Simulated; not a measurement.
Take CsSnI3 in the cubic perovskite structure (space group Pm-3m, No. 221; a = 6.031 Å) as the base.

Level of theory: LDA (plane waves to 420 eV, PAW, without spin-orbit coupling).

Before the change:

The pressure is 0.0 GPa. The band gap is zero.

One thing is altered: every lattice vector is shortened by 0.60 %, atoms relaxed at fixed cell.

Question: How does this affect the energy relative to the base?

Answer: The energy grows by 1.0 meV/atom.

Question: How does this affect the pressure?

Answer: The pressure goes from zero to 0.4 GPa.

Question: Predict the new band gap.

Answer: The band gap stays zero.

Spin-orbit coupling, missing from the scalar runs, can matter with I. The cells carry an imposed strain or load. Whether these cells are dynamically stable was not tested. The final runs are not spin-polarised. Many cubic perovskites are stable only at high temperature; tilts and polar distortions were not tested. The zero or small gap of CsSnI3 can change with the level of theory.

The program is an electronic-structure code.
